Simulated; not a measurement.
The starting structures come from a database of crystals and need not be the phases stable at ambient conditions.

**Evanescent states of a WS2 monolayer (P-6m2, 3 atoms in a cell with vacuum) along the in-plane normal of (100)**

Method: r2SCAN (plane waves, PAW).

The gap is the functional's own. No spin-orbit coupling. Mid-gap values are those at the computed energy nearest the middle.

Energies count from the valence-band top; κ is the least over a 10×2 mesh across the current. This mesh has a point at 0.3 but none at 1/3, where the band edges at K project, so the κ listed are upper bounds, and clearly too high close to the band edges.

```tsv
E (eV)	κ (1/Å)	where
0.06	0.092	off Γ
0.17	0.130	off Γ
0.28	0.154	off Γ
0.39	0.171	off Γ
0.49	0.183	off Γ
0.60	0.191	off Γ
0.71	0.197	off Γ
0.82	0.201	off Γ
0.94	0.203	off Γ
1.04	0.202	off Γ
1.16	0.200	off Γ
1.26	0.196	off Γ
1.38	0.190	off Γ
1.49	0.182	off Γ
1.59	0.171	off Γ
1.71	0.157	off Γ
1.81	0.138	off Γ
1.93	0.112	off Γ
2.04	0.070	off Γ
```

### Question
Going by the κ listed, how long must the barrier be along the current to attenuate the transmission by 10^4 when the electrodes' Fermi level lies at 1.71 eV, and what attenuation does that barrier give at 1.49 eV?

### Answer
d = 4 ln 10 / (2 × 0.157) = 29.3 Å. At 1.49 eV it gives 4 × 0.182/0.157 = 4.6 decades.
